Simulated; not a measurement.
The parent structure is CdTe in the zinc blende structure (space group F-43m, No. 216; a = 6.618 Å). Axes: x, y, z lie along the cube axes.

The values are results of an electronic-structure code, PBE, PAW, cutoff 420 eV, no spin-orbit coupling, not measurements.

Modification: a pure shear with ε_xy = ε_yx = 0.0200; the atoms relax in the strained cell.

Problem. Predict the stress tensor and what it implies for the stiffness.

Solution. Stress of the strained cell less that of the base (GPa, compression positive):
```
   0.01   -0.74    0.00
  -0.74    0.01    0.00
   0.00    0.00   -0.01
```

Then −Δσ/γ with γ = 2ε = 0.0400 gives secant stiffness values (nonlinear terms included at this strain): C66 ≈ 19 GPa.

Stability against distortions was not tested.
